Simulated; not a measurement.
Start of a relaxation of (Al,In)As alloy cell AlInAs2 (zinc blende start), prepared with a machine-learned potential:

```yaml
crystal:
  lattice:
    - [0.00000, 5.95830, 5.95830]
    - [5.95958, -0.00084, 5.95914]
    - [5.95958, 5.95914, -0.00084]
  atoms:
    - { symbol: In, position: [0.00284, 0.99716, 0.99716] }
    - { symbol: In, position: [0.99981, 0.99527, 0.50512] }
    - { symbol: Al, position: [0.99958, 0.50593, 0.99491] }
    - { symbol: Al, position: [0.99803, 0.50197, 0.50197] }
    - { symbol: In, position: [0.50284, 0.99716, 0.99716] }
    - { symbol: Al, position: [0.49958, 0.99491, 0.50593] }
    - { symbol: In, position: [0.49981, 0.50512, 0.99527] }
    - { symbol: Al, position: [0.49803, 0.50197, 0.50197] }
    - { symbol: As, position: [0.11764, 0.14551, 0.11921] }
    - { symbol: As, position: [0.13752, 0.13894, 0.61061] }
    - { symbol: As, position: [0.11294, 0.61061, 0.13894] }
    - { symbol: As, position: [0.13165, 0.60577, 0.63093] }
    - { symbol: As, position: [0.61764, 0.11921, 0.14551] }
    - { symbol: As, position: [0.61294, 0.13894, 0.61061] }
    - { symbol: As, position: [0.63752, 0.61061, 0.13894] }
    - { symbol: As, position: [0.63165, 0.63093, 0.60577] }
```

Method: PBE (plane waves to 420 eV, PAW). Scalar-relativistic, without spin–orbit coupling. Its k-point mesh 4×4×4, Fermi–Dirac width 0.01 eV.

Held fixed: nothing of the cell; free forces relaxed under 0.03 eV/Å.

Question: What does it relax into, and how much energy is released?

Answer: The energy falls by 0.065 eV, and the end has space group Ima2, which the start had and the run cannot lower.

```yaml
crystal:
  lattice:
    - [0.00000, 5.95054, 5.95054]
    - [5.94829, -0.00090, 5.95143]
    - [5.94829, 5.95143, -0.00090]
  atoms:
    - { symbol: In, position: [0.00083, 0.99917, 0.99917] }
    - { symbol: In, position: [0.99996, 0.99928, 0.50080] }
    - { symbol: Al, position: [0.99980, 0.50101, 0.99939] }
    - { symbol: Al, position: [0.99984, 0.50016, 0.50016] }
    - { symbol: In, position: [0.50083, 0.99917, 0.99917] }
    - { symbol: Al, position: [0.49980, 0.99939, 0.50101] }
    - { symbol: In, position: [0.49996, 0.50080, 0.99928] }
    - { symbol: Al, position: [0.49984, 0.50016, 0.50016] }
    - { symbol: As, position: [0.11934, 0.14241, 0.11891] }
    - { symbol: As, position: [0.13597, 0.13600, 0.61395] }
    - { symbol: As, position: [0.11408, 0.61395, 0.13600] }
    - { symbol: As, position: [0.13017, 0.60990, 0.62975] }
    - { symbol: As, position: [0.61934, 0.11891, 0.14241] }
    - { symbol: As, position: [0.61408, 0.13600, 0.61395] }
    - { symbol: As, position: [0.63597, 0.61395, 0.13600] }
    - { symbol: As, position: [0.63017, 0.62975, 0.60990] }
```
